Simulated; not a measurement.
**GeTe, pressure series**

The reference is GeTe (space group R3m, No. 160; a = 4.227 Å, c = 10.920 Å (hexagonal axes)).

Cell and atoms are relaxed at each pressure.

Levels (PAW): PBE (420 eV, no spin-orbit coupling); r2SCAN (500 eV, without spin-orbit coupling).

The base cell above is that of PBE; each level relaxes its own structures.

```csv
case,"shortest interatomic distance, PBE","shortest interatomic distance, r2SCAN"
pressure −1 GPa,2.857 Å,2.819 Å
pressure 3 GPa,2.837 Å,2.799 Å
pressure 7 GPa,2.821 Å,2.779 Å
pressure 15 GPa,2.810 Å,2.795 Å
pressure 30 GPa,2.701 Å,2.693 Å
pressure 50 GPa,2.609 Å,2.605 Å
pressure 75 GPa,2.533 Å,2.531 Å
pressure 100 GPa,2.476 Å,2.475 Å
```

The two levels differ by at most about 0.042 Å. They disagree on the order of pressure 15 GPa and pressure 7 GPa.

A case with no gap was solved on a k-mesh chosen for an insulator, which is coarse for it. Load acts through the strain it causes; cell and atoms are relaxed under it. No phonon test of stability was made. Competing high-pressure phases were not computed. The final runs are not spin-polarised. Between 7 GPa and 15 GPa the rhombohedral distortion vanishes at both levels; the cells from 15 GPa up are cubic rocksalt (Fm-3m), with six equal Ge–Te distances in place of three short and three long. No dispersion term is included.
